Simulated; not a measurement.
**The unreconstructed (0001) surface of MoP (top plane Mo)**

Computed with PBE (plane waves to 420 eV, PAW).

Slab: 28 atoms, 9.4 Å thick at the start (thin: gaps and levels are the slab's own); k 5x5x1, smearing 0.1 eV, dipole-corrected; 12 atoms held, the rest relaxed, from a start whose layer spacings were already relaxed; symmetry of the start imposed; no spin, no spin-orbit, no U.

```
Item                                                            Value
-----------------------------  --------------------------------------
work function of the top face                                 4.13 eV
cost                           about 90 core-seconds (a rough figure)
```
